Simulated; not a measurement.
We look at the strain energy of GaN, cell A over cell B. The value is E(A) − E(B), in meV per atom.

A: GaN (wurtzite, P6₃mc), 4 atoms in the cell, strained: lattice held at the given values, k-point mesh 10×10×6 on the run's own vectors.
```
GaN
1.0
    3.38027     0.00000     0.00000
   -1.69013     2.92740     0.00000
    0.00000     0.00000     5.03659
Ga N
2 2
Cartesian
  1.69013   0.97580   2.47923
  0.00000   1.95160   4.99752
  1.69013   0.97580   4.44608
  0.00000   1.95160   1.92779
```

B: GaN (wurtzite, P6₃mc), 4 atoms in the cell, strained: lattice held at the given values, k-point mesh 11×11×6 on the run's own vectors.
```xyz
4
Lattice="3.1889 0.0000 0.0000 -1.5945 2.7617 0.0000 0.0000 0.0000 5.1924" Properties=species:S:1:pos:R:3 pbc="T T T"
Ga     1.5945     0.9206     2.5914
Ga     0.0000     1.8411     5.1876
N      1.5945     0.9206     4.5481
N      0.0000     1.8411     1.9519
```

All numbers come from an electronic-structure code, plane waves with PAW, the program's default PAW set, cutoff 420 eV, 500 eV for r2SCAN. The structures are at rest with PBE, within the held lattices; other levels are single points on them. HSE06 runs on coarser k-point meshes, mended by the PBE difference between the two meshes. Neutral cells; Fermi-Dirac smearing of at most 0.05 eV in the solids, energies taken to zero width. The lattices are those relaxed with PBE or held as stated, so at other levels the solids can be strained, which adds to the spread. A dispersion term (D3(BJ), or D4 for r2SCAN) was computed beside these levels and is taken off wherever the name lacks it. Static lattices, no vibrational contributions. No phonons were computed, so the higher form may be unstable once its symmetry is let go.

Question: Estimate the value that r2SCAN returns for this input.

Answer: 106 meV/atom for A less B, so GaN (wurtzite, P6₃mc) (B) lies lower.

Question: List the value at the remaining levels and say how far they part.

Answer: 
```tsv
Method	value (meV/atom)	less r2SCAN
PBE	64	-42
HSE06	105	-1
```

The levels span 42 meV/atom, from PBE (64) to r2SCAN (106).
